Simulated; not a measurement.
```
CELL_PARAMETERS angstrom
      4.38166     0.00000     0.00000
      0.00000     4.38166     0.00000
      0.00000     0.00000    60.92162
ATOMIC_POSITIONS crystal
  Cd 0.00000 0.00000 0.00197
  S  0.50000 0.00000 0.02480
  Cd 0.50000 0.50000 0.04754
  S  0.00000 0.50000 0.07024
  Cd 0.00000 0.00000 0.09293
  S  0.50000 0.00000 0.11567
  Cd 0.50000 0.50000 0.13850
  Se 0.00000 0.50000 0.16387
  Cd 0.00000 0.00000 0.18925
  Se 0.50000 0.00000 0.21469
  Cd 0.50000 0.50000 0.24013
  Se 0.00000 0.50000 0.26556
  Cd 0.00000 0.00000 0.29100
  Se 0.50000 0.00000 0.31643
  Cd 0.50000 0.50000 0.34184
  Se 0.00000 0.50000 0.36725
  Cd 0.00000 0.00000 0.39265
  Se 0.50000 0.00000 0.41804
  Cd 0.50000 0.50000 0.44342
  Se 0.00000 0.50000 0.46879
  Cd 0.00000 0.00000 0.49416
  Se 0.50000 0.00000 0.51952
  Cd 0.50000 0.50000 0.54488
  Se 0.00000 0.50000 0.57024
  Cd 0.00000 0.00000 0.59559
  Se 0.50000 0.00000 0.62095
  Cd 0.50000 0.50000 0.64631
  Se 0.00000 0.50000 0.67168
  Cd 0.00000 0.00000 0.69705
  Se 0.50000 0.00000 0.72243
  Cd 0.50000 0.50000 0.74782
  Se 0.00000 0.50000 0.77322
  Cd 0.00000 0.00000 0.79863
  Se 0.50000 0.00000 0.82404
  Cd 0.50000 0.50000 0.84947
  Se 0.00000 0.50000 0.87491
  Cd 0.00000 0.00000 0.90035
  Se 0.50000 0.00000 0.92578
  Cd 0.50000 0.50000 0.95122
  Se 0.00000 0.50000 0.97660
```

The numbers are results of PBE (plane waves to 420 eV, PAW), not measurements. Spin–orbit coupling is left out; PBE gaps are too small against experiment. Its k-point mesh 6×6×1, Fermi–Dirac width 0.01 eV.

**Question.** This cell holds two materials in layers. Name them, and give its gap.

**Answer.** A (001) superlattice of 3 double layers of CdS and 17 of CdSe (both in the zinc blende type), in-plane lattice that of CdSe; the cell holds Cd20S3Se17 (CdS and CdSe held in this type, which need not be the stable form).
- strain of bulk CdS held on this lattice, in plane and along the normal = +4.57 %, then -6.76 %
- PBE gap of the superlattice over the mesh and listed points off it = 0.53 eV
